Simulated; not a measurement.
BaF₂ (P6₃/mmc, No. 194, 6 atoms in the cell; start mp-8644; a measured phase of this formula has another space group), treated with r²SCAN0 (plane waves, PAW).

Run with plane-wave cutoff 520 eV, 6×6×4 k mesh (along the axes of the cell as run), Fermi–Dirac smearing 0.01 eV, scalar-relativistic PAW data made under PBE.

Cell (relaxed with PBEsol):

BaF2 has the hexagonal space group P6₃/mmc (No. 194), Pearson symbol hP6. Lattice parameters: a = b = 4.3575 Å, c = 5.9955 Å, α = β = 90.00°, γ = 120.00°. Ba on 2c sees 3 F at 2.516 Å and 8 F at 2.928–2.998 Å. F1 on 2a is surrounded by 6 Ba at 2.928 Å (octahedral). F2 on 2d has 3 Ba at 2.516 Å and 2 Ba at 2.998 Å (trigonal bipyramidal). (Neighbours: up to the widest gap in distance over summed covalent radii, below 1.35, at either atom; cation-cation and far metal-metal contacts left out.)

Q: What does this level give for the band gap, smallest direct gap on the k points sampled and Γ–Γ gap?

A: 
- band gap: 9.36 eV (on the SCF k mesh)
- smallest direct gap on the k points sampled: 9.56 eV
- Γ–Γ gap: 9.83 eV

Note: cell and atoms aren't relaxed at this level (pressure 1.1 GPa).

Spin–orbit coupling is not included.

The computed numbers hold no vibrational or temperature effects.

A start named mp-… is a Materials Project structure, which need not be a measured phase.
